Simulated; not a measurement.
Cost and result by functional for the adsorption energy of one O on a slab of composition ZrC (8 atoms a cell), built from the crystal ZrC of space group 225, at the in-plane lattice given, started with O 1.9 Å from Zr, in the program (plane waves, PAW). Single points on the PBE structure, on one kind of machine; costs are rough ratios of the slab run's core time (references not counted) to the cheapest single point. r2SCAN's cost holds its higher cutoff (500 against 420 eV). The yardstick is r2SCAN, the highest level run here, not a measurement.

End structure:

```xyz
9
Lattice="3.3325 0.0000 0.0000 -3.3325 3.3325 0.0000 0.0000 0.0000 26.0000" Properties=species:S:1:pos:R:3 pbc="T T T"
C      0.0000     0.0000     8.0000
C     -1.6663     1.6663    10.3564
C     -0.0068     0.0002    12.7050
C     -1.7108     1.6647    14.9446
Zr     0.0000     0.0000    10.3564
Zr    -1.6663     1.6663     8.0000
Zr    -0.0609    -0.0001    14.9977
Zr    -1.6693     1.6655    12.6886
O     -1.0429     1.6679    16.1812
```

Slab: 9 atoms; k 12x9x1, smearing 0.1 eV, dipole-corrected; 4 atoms held, the rest relaxed; no symmetry held; no spin, no spin-orbit, no U, no dispersion correction. At the end the O is bonded to one C and two Zr (periodic images of each other), with one O for each surface Zr, a full layer. In PBE it is, or lies within 0.03 eV of, the lowest of the starts that converged. These notes are the PBE run's. Adsorption energies are against ½ O2(g). A negative adsorption energy means that the adsorbate is more stable on the surface than in its reference.

| functional | relative cost | adsorption energy (eV) | less r2SCAN (eV) |
|---|---|---|---|
| RPBE | 1 | -2.51 | 0.40 |
| r2SCAN | 2 | -2.92 | 0.00 |
| PBE (the relaxed run's value) | – | -2.79 | 0.13 |

Of the other levels, PBE lies closest to r2SCAN (0.13 eV) and RPBE furthest (0.40 eV). Differences are of unrounded values. Closeness to the yardstick is no proof of accuracy.

The program is a code for electronic structure.
